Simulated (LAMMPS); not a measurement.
LAMMPS input (classical MD, pair style eam/fs, file VFe_mm.eam.fs):

```
units metal
atom_style atomic
atom_modify map array
boundary p p p
read_data cell.data
pair_style eam/fs
pair_coeff * * VFe_mm.eam.fs V Fe
mass 1 50.9415
mass 2 55.8450
neighbor 1.5 bin
neigh_modify every 1 delay 0 check yes one 6000 page 200000
timestep 0.002
compute xu all property/atom xu yu zu
thermo_style custom step temp pe etotal enthalpy press vol lx ly lz
thermo_modify norm no flush no
thermo 1000
region t block INF INF INF INF 75.427 INF units box
region b block INF INF INF INF INF 21.000 units box
group t region t
group b region b
group skin union t b
group in subtract all skin
fix flat skin setforce NULL NULL 0
min_style cg
minimize 0 0.001 2000 10000
compute cna all cna/atom 3.418
compute cs all reduce sum c_cna
thermo_style custom step temp pe etotal enthalpy press vol lx ly lz c_cs
velocity all create 600 13283364 dist gaussian mom yes
velocity skin set NULL NULL 0
fix md0 all nvt temp 300 300 0.1
run 4000
unfix md0
fix ft t addforce 0.0013382529 0 0
fix fb b addforce -0.0013639886 0 0
compute tyz all temp/partial 0 1 0
# NVE with a weak thermostat on the velocity along the line
fix th all temp/berendsen 300 300 2.0
fix_modify th temp tyz
fix md0 all nve
run 50000
unfix md0
unfix ft
unfix fb
unfix th
min_style cg
minimize 0 0.1 60 300
```

The data file holds a periodic row of edge dislocations in V (bcc), 138 Å apart on the (-110) plane, under a shear stress of 100 MPa at 300 K (15120 atoms). The skin atoms can't move along z, yet the printed temperature counts them in full. It so reads about 282 K in the NVE run, where the thermostat holds the motion along the line at 300 K.

End of the log (thermodynamic rows thinned):

```
# run of 4000 steps: all nvt temp 300 300 0.1
   Step         temp           pe       etotal        press          vol           lx           ly           lz
    482      317.031     -74617.8     -73998.3     -2251.54       302436      137.781      22.2688      98.5702
    632      294.633     -74560.7     -73984.9     -2998.33       302436      137.781      22.2688      98.5702
    782      302.276     -74584.9     -73994.1     -3179.59       302436      137.781      22.2688      98.5702
    932      302.271       -74577     -73986.3      -3265.5       302436      137.781      22.2688      98.5702
   1082      298.476     -74576.6     -73993.3     -3382.78       302436      137.781      22.2688      98.5702
   1232      302.333     -74577.9       -73987     -3365.25       302436      137.781      22.2688      98.5702
   1382      302.029     -74583.3       -73993     -3342.11       302436      137.781      22.2688      98.5702
   1532      300.897     -74576.4     -73988.4     -3270.96       302436      137.781      22.2688      98.5702
   1682      299.262     -74576.2     -73991.3        -3477       302436      137.781      22.2688      98.5702
   1832      302.317     -74579.9     -73989.1     -3455.25       302436      137.781      22.2688      98.5702
   1982      298.088     -74573.9     -73991.3     -3629.95       302436      137.781      22.2688      98.5702
   2132      303.275     -74581.3     -73988.6     -3626.01       302436      137.781      22.2688      98.5702
   2282      296.506     -74574.4       -73995     -3694.49       302436      137.781      22.2688      98.5702
   2432      298.536       -74572     -73988.6     -3318.22       302436      137.781      22.2688      98.5702
   2582      296.933     -74578.6     -73998.3     -3610.73       302436      137.781      22.2688      98.5702
   2732      303.345     -74578.8       -73986     -3576.78       302436      137.781      22.2688      98.5702
   2882      298.886     -74576.2     -73992.1     -3498.33       302436      137.781      22.2688      98.5702
   3032      299.243     -74579.2     -73994.4     -3561.93       302436      137.781      22.2688      98.5702
   3182      302.339     -74579.6     -73988.7     -3597.62       302436      137.781      22.2688      98.5702
   3332      298.631     -74575.1     -73991.5     -3504.61       302436      137.781      22.2688      98.5702
   3482      298.913     -74575.9     -73991.7     -3604.97       302436      137.781      22.2688      98.5702
   3632      298.961     -74579.3     -73995.1     -3539.45       302436      137.781      22.2688      98.5702
   3782      301.706     -74577.2     -73987.6     -3463.98       302436      137.781      22.2688      98.5702
   3932      300.519     -74583.1     -73995.8     -3614.58       302436      137.781      22.2688      98.5702
   4082      299.834     -74577.1     -73991.1     -3518.59       302436      137.781      22.2688      98.5702
   4232      301.077     -74572.6     -73984.3     -3491.91       302436      137.781      22.2688      98.5702
   4382      300.573     -74579.9     -73992.5     -3481.59       302436      137.781      22.2688      98.5702
# run of 50000 steps: all nve
   Step         temp           pe       etotal        press          vol           lx           ly           lz
   5432      296.047     -74582.7     -74004.2      -3521.1       302436      137.781      22.2688      98.5702
   7432      291.579     -74589.7     -74019.9     -3672.87       302436      137.781      22.2688      98.5702
   9432      290.029     -74597.3     -74030.5     -3548.68       302436      137.781      22.2688      98.5702
  11432      285.789     -74596.7     -74038.2     -3775.25       302436      137.781      22.2688      98.5702
  13432       284.48       -74600     -74044.1     -3817.56       302436      137.781      22.2688      98.5702
  15432       283.42     -74601.8     -74047.9     -3796.44       302436      137.781      22.2688      98.5702
  17432      283.783     -74606.2     -74051.6     -3772.61       302436      137.781      22.2688      98.5702
  19432      283.613     -74607.3     -74053.1     -3882.96       302436      137.781      22.2688      98.5702
  21432      281.886     -74604.6     -74053.7     -3841.33       302436      137.781      22.2688      98.5702
  23432      281.564     -74605.5     -74055.3     -3839.47       302436      137.781      22.2688      98.5702
  25432      281.584     -74606.1     -74055.8     -3683.12       302436      137.781      22.2688      98.5702
  27432      280.403       -74603       -74055     -3855.11       302436      137.781      22.2688      98.5702
  29432      282.065     -74604.9     -74053.6     -3739.33       302436      137.781      22.2688      98.5702
  31432      278.876     -74598.4     -74053.4     -3823.35       302436      137.781      22.2688      98.5702
  33432       282.77     -74605.6       -74053     -3794.69       302436      137.781      22.2688      98.5702
  35432      284.029     -74608.2     -74053.1     -3835.11       302436      137.781      22.2688      98.5702
  37432      282.122     -74605.2     -74053.9     -3763.48       302436      137.781      22.2688      98.5702
  39432       283.11     -74608.2     -74054.9      -3763.7       302436      137.781      22.2688      98.5702
  41432      280.805     -74604.1     -74055.4     -3683.65       302436      137.781      22.2688      98.5702
  43432      282.253     -74606.6       -74055     -3790.51       302436      137.781      22.2688      98.5702
  45432      282.946       -74608       -74055     -3754.06       302436      137.781      22.2688      98.5702
  47432      284.008     -74608.7     -74053.7     -3921.01       302436      137.781      22.2688      98.5702
  49432      281.348     -74603.8       -74054     -3777.94       302436      137.781      22.2688      98.5702
  51432      282.658     -74606.6     -74054.2     -3799.26       302436      137.781      22.2688      98.5702
  53432      281.356     -74604.7     -74054.8     -3842.99       302436      137.781      22.2688      98.5702
```

* **dislocation speed**: 400 ± 11 m/s
* **drag coefficient τ b / v**: 6.5e-5 Pa s
